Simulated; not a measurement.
Consider the energy of one form of Be over another. The value is E(A) − E(B), in meV per atom.

A: Be (fcc, Fm-3m), 1 atom in the cell; this is a structure built by hand that this text hasn't matched to a measured one, k-point mesh 32×32×32 on the run's own vectors.
```
CELL_PARAMETERS angstrom
      0.00000     1.57929     1.57929
      1.57929     0.00000     1.57929
      1.57929     1.57929     0.00000
ATOMIC_POSITIONS crystal
  Be 0.00000 0.00000 0.00000
```

B: Be (hcp, P6₃/mmc), 2 atoms in the cell, k-point mesh 30×30×16 on the run's own vectors.
```
Be
1.0
    2.26415     0.00000     0.00000
   -1.13207     1.96081     0.00000
    0.00000     0.00000     3.56256
Be
2
Direct
  0.33333   0.66667   0.75000
  0.66667   0.33333   0.25000
```

Computed with an electronic-structure code (plane waves, PAW), its PAW set soft_1, cutoff 420 eV, 500 eV for r2SCAN. The structures are at rest with PBE; other levels are single points on them. Neutral cells; Fermi-Dirac smearing of at most 0.10 eV in the solids, energies taken to zero width. The lattices are those relaxed with PBE, so at other levels the solids can be strained, which adds to the spread. A dispersion term (D3(BJ), or D4 for r2SCAN) was computed beside these levels and is taken off wherever the name lacks it. Static lattices, no vibrational contributions. No phonons were computed, so the higher form may be unstable once its symmetry is let go.

Task: Estimate the value that PBE returns for this input.

Result: 82 meV/atom for A less B, so Be (hcp, P6₃/mmc) (B) lies lower.

Task: How does the value move with the functional?

Result: 
| Level | value (meV/atom) | less PBE |
|---|---|---|
| r2SCAN | 86 | 4 |

The levels span only 4 meV/atom, too little to tell them apart.

The program is a first-principles code.
